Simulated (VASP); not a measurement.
# AgI: energy against strain

AgI (wurtzite, P6_3mc, 33.441 Å³/atom and stress up to 0.14 GPa in the relaxed cell, c along z) under a strain ε along c (axis z), the other axes held. PBEsol in VASP (plane waves, PAW), 480 eV, 12×12×4 Γ-centred mesh, Gaussian smearing 0.05 eV; ions are relaxed, or left where forces stay under 0.02 eV/Å, within the symmetry of each cell.

Here s stands for strain and y for E less E0.

```
strain (%)  E less E0 (meV/atom)
----------  --------------------
-3.00                          ?
-1.50                       1.46
-1.00                       0.72
0.00                        0.00
0.50                        0.01
1.00                        0.28
1.50                        0.80
```

**Question.** Using a parabola, estimate the missing y at s = -3.00 from the other rows, showing the fit.

**Answer.** Least squares gives y = -0.003 - 0.2202·s + 0.5034·s². Residuals (row less fit): 0.000, -0.001, 0.003, -0.003, 0.000, 0.001; standard error 0.002 (degrees of freedom: 3). Twice the quadratic coefficient over the volume, 2 × 0.5034 meV × 10⁴ × 0.1602 / 33.441 Å³, is the elastic constant C33 = 48.2 ± 0.1 GPa (± standard error of the fit, which holds the terms cut off). At the withheld row, y = -0.003 - 0.2202 × (-3.0) + 0.5034 × (-3.0)² = 5.188 meV/atom. The calculation gives 5.27 meV/atom, 0.082 meV/atom above the prediction (1.6 % of the range of y in the table). The row lies outside the fitted rows, so this is an extrapolation. The scatter of the fitted rows lies at the last printed digit.

A polynomial of degree 3 through the 11 other runs of the series gives 5.27 there, so most of the miss is curvature that the fit leaves out. Spin-orbit coupling is left out, which can shift these values for the heavy elements here. Rows are the converged runs of the series near zero and its far end, less any whose ions stayed unrelaxed beside relaxed ones; series whose fitted rows scatter by over a few per cent of the range, as at a crossing or softening among them, aren't shown in this form. Most that stay on the fit to the last digits aren't either.
